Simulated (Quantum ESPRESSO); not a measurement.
# Refining one setting for La2SiO5 (P2_1/c, 32 atoms in the cell)

```yaml
crystal:
  lattice:
    - [9.29981, 0.00000, 0.00000]
    - [0.00000, 7.57011, 0.00000]
    - [-2.25461, 0.00000, 6.63997]
  atoms:
    - { symbol: La, position: [0.48903, 0.87500, 0.26680] }
    - { symbol: La, position: [0.51097, 0.12500, 0.73320] }
    - { symbol: La, position: [0.51097, 0.37500, 0.23320] }
    - { symbol: La, position: [0.48903, 0.62500, 0.76680] }
    - { symbol: La, position: [0.88934, 0.34417, 0.09378] }
    - { symbol: La, position: [0.11066, 0.65583, 0.90622] }
    - { symbol: La, position: [0.11066, 0.84417, 0.40622] }
    - { symbol: La, position: [0.88934, 0.15583, 0.59378] }
    - { symbol: Si, position: [0.79905, 0.92393, 0.04181] }
    - { symbol: Si, position: [0.20095, 0.07607, 0.95819] }
    - { symbol: Si, position: [0.20095, 0.42393, 0.45819] }
    - { symbol: Si, position: [0.79905, 0.57607, 0.54181] }
    - { symbol: O, position: [0.61226, 0.12656, 0.45268] }
    - { symbol: O, position: [0.38774, 0.87344, 0.54732] }
    - { symbol: O, position: [0.38774, 0.62656, 0.04732] }
    - { symbol: O, position: [0.61226, 0.37344, 0.95268] }
    - { symbol: O, position: [0.90850, 0.75724, 0.05265] }
    - { symbol: O, position: [0.09150, 0.24276, 0.94735] }
    - { symbol: O, position: [0.09150, 0.25724, 0.44735] }
    - { symbol: O, position: [0.90850, 0.74276, 0.55265] }
    - { symbol: O, position: [0.62043, 0.86837, 0.99437] }
    - { symbol: O, position: [0.37957, 0.13163, 0.00563] }
    - { symbol: O, position: [0.37957, 0.36837, 0.50563] }
    - { symbol: O, position: [0.62043, 0.63163, 0.49437] }
    - { symbol: O, position: [0.79182, 0.42776, 0.36670] }
    - { symbol: O, position: [0.20818, 0.57224, 0.63330] }
    - { symbol: O, position: [0.20818, 0.92776, 0.13330] }
    - { symbol: O, position: [0.79182, 0.07224, 0.86670] }
    - { symbol: O, position: [0.86578, 0.46273, 0.75111] }
    - { symbol: O, position: [0.13422, 0.53727, 0.24889] }
    - { symbol: O, position: [0.13422, 0.96273, 0.74889] }
    - { symbol: O, position: [0.86578, 0.03727, 0.25111] }
```

Level of theory: LDA (PZ), GBRV 1.5 ultrasoft (LDA) pseudopotentials (plane waves; Quantum ESPRESSO 7.5).

The starting cell comes from a database of computed structures (which also holds hypothetical and non-ambient phases and stackings), without a prior relaxation at this level. In the base run, with a pressure of about -5 GPa the cell is away from its equilibrium volume at this level.

Held fixed: occupations = fixed; potentials = {La: la_lda_v1.uspp.F.UPF, Si: si_lda_v1.uspp.F.UPF, O: o_lda_v1.2.uspp.F.UPF}; K_POINTS = automatic 2 2 2 0 0 0; nbnd = 120; conv_thr = 1e-10 Ry; mixing_beta = 0.4. Moved along with it: ecutrho.

ΔF is the free energy per atom less that of the last row (46 Ry).

```
ecutwfc  ΔF (meV/atom)  pressure (GPa)  largest force (eV/Å)  gap on the mesh (eV)  plane waves  iterations
-------  -------------  --------------  --------------------  --------------------  -----------  ----------
16 Ry           5575.9         -164.61                 1.738                 4.228         3424          15
20 Ry           1930.1          -82.08                 0.337                 4.479         4780          15
24 Ry            602.3          -37.27                 0.248                 4.471         6289          15
28 Ry            163.7          -16.82                 0.259                 4.497         7908          16
32 Ry             34.3           -8.46                 0.227                 4.499         9692          16
36 Ry              4.8           -5.64                 0.229                 4.499        11535          16
40 Ry             0.95           -4.99                 0.230                 4.499        13531          19
46 Ry             0.00           -5.09                 0.229                 4.499        16658          19
```

Pressure within 0.5 GPa of the last row: from ecutwfc = 40 Ry on; the one before it is off by 0.55 GPa. Only the last setting checks this, so the series should go further.

Gaps are taken between levels on the mesh.
